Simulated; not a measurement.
Base system: YN in the rock salt structure (space group Fm-3m, No. 225; a = 4.8563 Å).

Levels (PAW, earlier PAW set): PBEsol (420 eV, without spin-orbit coupling); r2SCAN (500 eV, no spin-orbit coupling).

Its gap is 0.07 eV with PBEsol and 0.54 eV with r2SCAN.

Perturbation: every Y is replaced by Al, then cell and atoms are relaxed.

With PBEsol the gap becomes 4.55 eV.

### Question
If the r2SCAN correction stayed the same, what would the r2SCAN gap be, and what does the r2SCAN run give?

### Answer
A rigid correction of +0.47 eV gives 5.02 eV. The r2SCAN run gives 5.47 eV, so the correction itself changes by +0.45 eV.

Single points use the geometry relaxed with PBEsol. No phonon test of stability was made. For AlN in this form, whether it has been made was not checked. This is not the structure that AlN has at room temperature and ambient pressure. The zero or small gap of YN can change with the level of theory.
